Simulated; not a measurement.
Antifluorite Na₂O, treated with HSE06 (PAW).

Settings: plane-wave cutoff 460 eV, 8×8×8 k mesh, Fermi–Dirac smearing 0.01 eV, scalar-relativistic PAW data made under PBE.

A third-order Birch–Murnaghan fit to the energies gives V0 = 13.927 Å³/atom, B0 = 51.7 GPa, B′ = 4.3.

```
V (Å³/atom)  P (GPa)
-----------  -------
13.181             …
13.528          1.60
13.875             …
14.271             …
14.569             …
```

Q: Estimate the withheld pressures from this fit; the answers are the runs' own values.

A: 
- 13.181, P (GPa): 3.20
- 13.875, P (GPa): 0.19
- 14.271, P (GPa): -1.20
- 14.569, P (GPa): -2.12

The formula P = (3/2) B0 (x^(7/3) − x^(5/3)) [1 + (3/4)(B′ − 4)(x^(2/3) − 1)] with x = V0/V meets the computed pressures within 0.01 GPa when these rounded values are put in.

Measured, for comparison: equilibrium volume per atom 14.25 Å³/atom (room temperature, no zero-point or thermal correction; as tabulated in Shukla et al. (1998), arXiv:cond-mat/9803380). Computed less measured: equilibrium volume per atom -2.2 %.

The computed numbers hold no vibrational or temperature effects.
